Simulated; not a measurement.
For NiAuSn$_{2}$ (P-3m1), the program with PBEsol, DFPT electron-phonon coupling, linearised Boltzmann equation gives a transport coupling λ_tr = 0.391 and a Drude plasma energy ħω_p = 7.04 eV along y (a = (4.10, 0.00, 0.00) Å; b = (-2.05, 3.55, 0.00) Å; c = (0.00, 0.00, 5.27) Å).

### Question
Estimate the resistivity at 300 K from the high-temperature formula ρ = 2π λ_tr k_B T / (ħ ε₀ ω_p²), and say how the full Boltzmann solution compares.

### Answer
The scattering rate is 1/τ = 2π λ_tr k_B T/ħ = 9.65e13 s⁻¹ and ω_p = 1.07e16 s⁻¹, so ρ ≈ 9.53 μΩ·cm. The Boltzmann solution gives 8.51 μΩ·cm, 0.89 times the estimate; the formula assumes k_BT large against the phonon energies and a rigidly shifted electron distribution, while the full solution assumes neither.

A metal at this level (no band gap). Only scattering by harmonic phonons is included (no impurities, grain boundaries, electron-electron scattering or thermal expansion). Spin-orbit coupling is left out, which matters with elements this heavy. The run warned that the eigensolver left some states short of its tolerance. Halving the electron mesh (24x24x16) moves the resistivity by up to 4 % at 300 K, the coupling by up to 5 %. Smearing 0.20 eV; phonons on a 4x4x3 q mesh, which this run doesn't test.

Computed structure with no diffraction record at hand here (it may be known, metastable or hypothetical): NiAuSn2 (P-3m1). Treated as nonmagnetic (a ferromagnetic start lost its moment, other orders weren't tried): NiAuSn2 (P-3m1).
